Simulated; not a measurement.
BiTeBr (P3m1, No. 156, 3 atoms in the cell; start mp-33723) was calculated with LDA (PAW).

Numerical settings: plane-wave cutoff 520 eV, 12×12×6 k mesh (along the axes of the cell as run), Fermi–Dirac smearing 0.01 eV, scalar-relativistic PAW data made under PBE.

Cell (relaxed with PBE-D3(BJ)):

```cif
data_BiBrTe
_chemical_formula_sum 'Bi1 Te1 Br1'
_space_group_name_H-M_alt 'P 1'
_space_group_IT_number 1
_cell_length_a 4.27488
_cell_length_b 4.27488
_cell_length_c 6.48604
_cell_angle_alpha 90.000
_cell_angle_beta 90.000
_cell_angle_gamma 120.000
loop_
_space_group_symop_operation_xyz
  'x, y, z'
loop_
_atom_site_label
_atom_site_type_symbol
_atom_site_fract_x
_atom_site_fract_y
_atom_site_fract_z
_atom_site_occupancy
Bi1 Bi 0.00000 0.00000 0.00693 1
Te1 Te 0.33333 0.66667 0.27694 1
Br1 Br 0.66667 0.33333 0.71613 1
```

Question: Give the computed band gap, smallest direct gap on the k points sampled and direct gap at Γ.

Answer: 
band gap: 0.97 eV
smallest direct gap on the k points sampled: 0.98 eV
direct gap at Γ: 2.30 eV

Note: cell and atoms aren't relaxed at this level (largest force component 0.24 eV/Å, pressure -1.8 GPa).

Spin–orbit coupling is not included; with these elements it can move the gap by several tenths of an eV or more.

Static lattice: no zero-point or thermal effects.

Computing time: about 70 core-seconds (a rough figure).

A start named mp-… is a Materials Project structure, which need not be a measured phase.

The program is a quantum-chemistry and plane-wave code.
